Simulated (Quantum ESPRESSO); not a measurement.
Habitual settings against a tight run: CrN (F-43m, 2 atoms in the cell)

Self-consistent single point.

```
CrN
1.0
   -2.19986     0.00000     2.19986
    0.00000     2.19986     2.19986
   -2.19986     2.19986     0.00000
Cr N
1 1
Direct
  0.25000   0.25000   0.25000
  0.00000   0.00000   0.00000
```
Moments meant for the start (each program seeds them in its own way; μB, in the order of the atoms Cr N): 3.0 0.0.

Level of theory: LDA (PZ), GBRV 1.5 ultrasoft (LDA) pseudopotentials (plane waves; Quantum ESPRESSO).

Base settings: ecutwfc = 50 Ry; ecutrho = 400 Ry; occupations = smearing; smearing = cold; degauss = 0.0147 Ry; nspin = 2; potentials = {Cr: cr_lda_v1.5.uspp.F.UPF, N: n_lda_v1.2.uspp.F.UPF}; K_POINTS = automatic 13 13 13 0 0 0; conv_thr = 1e-11 Ry; mixing_beta = 0.2.

Tight run (finer mesh or higher cutoff; not a proven limit): ecutwfc: 50 Ry → 70 Ry; ecutrho: 400 Ry → 560 Ry; conv_thr: 1e-11 Ry → 7.3e-11 Ry; K_POINTS: automatic 13 13 13 0 0 0 → automatic 18 18 18 0 0 0. It gave Fermi level (on the code's own zero) 13.38 eV; pressure -17.22 GPa; size of the cell's spin moment 1.68 μB; site moments (μB, in the program's spheres or projections) Cr 1.42, N -0.08.

Quick runs, as changes from the base:
- A: the base itself
- B: K_POINTS: automatic 13 13 13 0 0 0 → automatic 4 4 4 0 0 0
- C: ecutwfc: 50 Ry → 45 Ry; ecutrho: 400 Ry → 360 Ry; pseudopotentials: {Cr: cr_lda_v1.5.uspp.F.UPF, N: n_lda_v1.2.uspp.F.UPF} → {Cr: cr_pbe_v1.5.uspp.F.UPF, N: N.oncvpsp.upf}; K_POINTS: automatic 13 13 13 0 0 0 → automatic 6 6 6 0 0 0; input_dft: default → pbesol [PBEsol]
- D: ecutwfc: 50 Ry → 25 Ry; ecutrho: 400 Ry → 200 Ry; K_POINTS: automatic 13 13 13 0 0 0 → automatic 8 8 8 0 0 0

Energies are extrapolated to zero smearing width, which holds to low order in the width alone (under cold and Methfessel-Paxton smearing the free energy itself is taken).

Dashes: energy of C, another energy zero.

† marks runs with another functional, U, potentials or spin treatment: their distance from the tight run is not a convergence error alone.

The count of work is k-points × plane waves × bands × iterations; it is no time. 

The starting cell comes from a database of computed structures (which also holds hypothetical and non-ambient phases and stackings), without a prior relaxation at this level. With one magnetic atom in the cell only a parallel order is possible. In the base run, with a pressure of about -17 GPa the cell is away from its equilibrium volume at this level.

| run | energy less tight (meV/atom) | pressure less tight (GPa) | size of the net moment less tight (μB/atom) | count of work / tight |
|---|---|---|---|---|
| A | 3.0 | -0.07 | 0.00 | 0.27 |
| B | 6.1 | 0.91 | 0.04 | 0.024 |
| C† | – | -11.67 | 0.11 | 0.046 |
| D | 518.2 | -48.22 | -0.04 | 0.033 |

Among the runs at the tight run's level, the energy misses run from 3.0 to 518.2 meV/atom.

Left out of this page: 2 runs of the series outside the window shown, repeating another row's setting, or not comparable.
